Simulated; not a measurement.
Cost and result by functional for the surface energy of the (11-20) surface of hexagonal (lonsdaleite) Ge in its 1x1 cell, outermost plane spacing 2.03 Å in the ideal cut, in the program (plane waves, PAW). Single points on the PBE structure, on one kind of machine; costs are rough ratios of the slab run's core time (references not counted) to the cheapest single point. r2SCAN's cost holds its higher cutoff (500 against 420 eV). Differences are taken against r2SCAN for comparison alone: no measured value is at hand, so the table doesn't rank accuracy.

Set-up: 28 atoms, 12.2 Å thick at the start; mesh 4x4x1; 0.025 eV smearing; dipole correction on; all atoms relaxed; start symmetry kept, larger cells not searched; no spin (no spin-polarised run to compare, though such a face may carry moments), no spin-orbit, no U. The slab shows no gap over 0.04 eV on its mesh. These notes are the PBE run's.

```json
[
 {"functional": "LDA", "relative cost": "1", "surface energy (J/m²)": "1.18", "less r2SCAN (J/m²)": "-0.01"},
 {"functional": "RPBE", "relative cost": "1", "surface energy (J/m²)": "0.94", "less r2SCAN (J/m²)": "-0.25"},
 {"functional": "PBEsol", "relative cost": "1", "surface energy (J/m²)": "1.13", "less r2SCAN (J/m²)": "-0.06"},
 {"functional": "r2SCAN", "relative cost": "2", "surface energy (J/m²)": "1.19", "less r2SCAN (J/m²)": "0.00"},
 {"functional": "PBE (the relaxed run's value)", "relative cost": "–", "surface energy (J/m²)": "1.02", "less r2SCAN (J/m²)": "-0.16"}
]
```

The values span 0.25 J/m², while the single points' costs differ by a factor of roughly 2. Differences are of unrounded values.

The program is an electronic-structure code.
